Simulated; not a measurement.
A computed series for GaN: response to strain

Consider GaN in the zinc blende structure (space group F-43m, No. 216; a = 4.498 Å). Axes: x, y, z lie along the cube axes.

Strains are applied to the cell and any free atomic positions relax; under biaxial strain the out-of-plane vector relaxes too.

Level of theory: r2SCAN, PAW, cutoff 500 eV, scalar-relativistic without spin-orbit coupling.

Candidates:
(a) biaxial strain −0.42 %, plane normal [111], relaxed out of plane
(b) biaxial strain −1.67 %, plane normal [111], relaxed out of plane
(c) biaxial strain −0.83 %, plane normal [111], relaxed out of plane
(d) biaxial strain −1.25 %, plane normal [111], relaxed out of plane
(e) biaxial strain −2.50 %, plane normal [111], relaxed out of plane

Task: Order them by out-of-plane strain, lowest first.

Result: (a) biaxial strain −0.42 %, plane normal [111], relaxed out of plane (+0.18 %), (c) biaxial strain −0.83 %, plane normal [111], relaxed out of plane (+0.36 %), (d) biaxial strain −1.25 %, plane normal [111], relaxed out of plane (+0.55 %), (b) biaxial strain −1.67 %, plane normal [111], relaxed out of plane (+0.74 %), (e) biaxial strain −2.50 %, plane normal [111], relaxed out of plane (+1.12 %)

Stability against distortions was not tested. This is not the structure that GaN has at room temperature and ambient pressure.
